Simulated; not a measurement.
# WO3, pressure series

The reference is WO3 (space group P6/mmm, No. 191).

```xyz
12
Lattice="7.3895 0.0000 0.0000 -3.6948 6.3995 0.0000 0.0000 0.0000 3.7995" Properties=species:S:1:pos:R:3 pbc="T T T"
W      1.8474     3.1998     0.0000
W     -1.8474     3.1998     0.0000
W      3.6948     0.0000     0.0000
O      0.0000     2.7463     0.0000
O      3.6948     3.6532     0.0000
O      5.0112     1.3731     0.0000
O     -1.3164     5.0264     0.0000
O      1.3164     5.0264     0.0000
O      2.3784     1.3731     0.0000
O     -1.8474     3.1998     1.8998
O      3.6948     0.0000     1.8998
O      1.8474     3.1998     1.8998
```

Cell and atoms are relaxed at each pressure.

Calculations: PBEsol (plane waves to 420 eV, PAW, scalar-relativistic without spin-orbit coupling).

Notes on the quantities. enthalpy: H = E + PV relative to the base's energy.

```tsv
case	band gap	smallest direct gap	lattice parameter a	electron mass	enthalpy
base	0.61 eV	1.37 eV	7.390 Å	0.16 mₑ along c, 0.33 mₑ across (at Γ)	–
pressure −2 GPa	0.60 eV	…	7.419 Å	0.16 mₑ along c, 0.33 mₑ across (at Γ)	-0.19 eV/atom
pressure −1 GPa	0.61 eV	1.36 eV	7.404 Å	0.16 mₑ along c, 0.33 mₑ across (at Γ)	-0.09 eV/atom
pressure 0.3 GPa	0.61 eV	1.37 eV	7.385 Å	0.16 mₑ along c, 0.33 mₑ across (at Γ)	+0.03 eV/atom
pressure 0.7 GPa	0.62 eV	1.37 eV	7.379 Å	0.16 mₑ along c, 0.33 mₑ across (at Γ)	+0.07 eV/atom
pressure 1.5 GPa	0.62 eV	…	7.368 Å	0.16 mₑ along c, 0.33 mₑ across (at Γ)	+0.14 eV/atom
pressure 3 GPa	0.63 eV	1.40 eV	7.347 Å	0.16 mₑ along c, 0.32 mₑ across (at Γ)	+0.28 eV/atom
pressure 5 GPa	0.64 eV	1.41 eV	7.319 Å	0.16 mₑ along c, 0.32 mₑ across (at Γ)	+0.46 eV/atom
pressure 7.5 GPa	0.65 eV	1.43 eV	7.286 Å	0.15 mₑ along c, 0.32 mₑ across (at Γ)	+0.69 eV/atom
pressure 10 GPa	0.66 eV	1.45 eV	7.254 Å	0.15 mₑ along c, 0.31 mₑ across (at Γ)	+0.91 eV/atom
```

**Question.** Complete the table.

**Answer.** 
- pressure −2 GPa, smallest direct gap: 1.34 eV
- pressure 1.5 GPa, smallest direct gap: 1.38 eV

With W present, leaving out spin-orbit coupling can change the band edges. Load acts through the strain it causes; cell and atoms are relaxed under it. Masses are band curvatures over ±0.01 Å⁻¹ around the edge. Whether these cells are dynamically stable was not tested. No other phases were tried under pressure.

The program is a quantum-chemistry and plane-wave code.
